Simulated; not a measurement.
The reference is PbSe in the rock salt structure (space group Fm-3m, No. 225; a = 6.218 Å). Axes: x, y, z lie along the cube axes.

Computed with PBE (PAW; 420 eV plane waves; no spin-orbit coupling), earlier PAW set.

For the base:

| Quantity | Result |
|---|---|
| Valley order | L along ⟨111⟩ 0.44 eV; a point along ⟨110⟩, about 0.6 Å⁻¹ from Γ 1.23 eV |

It is then changed as follows: uniaxial stress, 1 GPa compression along x; all other stress components relax to zero.

**Question.** What does the calculation give for the strain response after the change?

**Answer.** The strain response (xx, yy, zz) comes out as (−0.84, +0.07, +0.07) %.

**Question.** What happens to the energy relative to the base?

**Answer.** The energy grows by 0.8 meV/atom.

**Question.** What does the calculation give for the valley order after the change?

**Answer.** The valley order (the lowest conduction-band minima on the path, energy above the VBM, named in the base's zone) becomes L along [1-1-1] 0.42 eV; a point along [011], about 0.6 Å⁻¹ from Γ 1.21 eV (base: L along ⟨111⟩ 0.44 eV; a point along ⟨110⟩, about 0.6 Å⁻¹ from Γ 1.23 eV).

With Pb present, leaving out spin-orbit coupling can change the band edges. The levels and masses belong to the bands next to the band gap. Beyond what the load breaks, stability against distortions was not tested.
